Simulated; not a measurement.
```
CELL_PARAMETERS angstrom
      4.84152     0.00000     0.00000
      2.42076     4.19288     0.00000
      2.42076    -1.39763     3.72638
ATOMIC_POSITIONS crystal
  Te 0.50682 0.74659 0.23977
  Cd 0.99318 0.00341 0.01023
```

No spin polarisation.

Method: PBE, no spin-orbit coupling, earlier PAW set. Settings: 9×9×9 k-points, 0.05 eV Fermi–Dirac smearing.

Question: What is the computed electron mass?

Answer: 0.049 mₑ out of plane, 0.059 mₑ in plane (at Γ).

Question: Estimate the band gap.

Answer: 0.38 eV.

With Te present, leaving out spin-orbit coupling can change the band edges. The cells carry an imposed strain or load. Masses are band curvatures over ±0.01 Å⁻¹ around the edge. No phonon test of stability was made. The cell was made from CdTe in the zinc blende structure (space group F-43m, No. 216) by this change: biaxial strain +3.45 %, plane normal [111], relaxed out of plane.
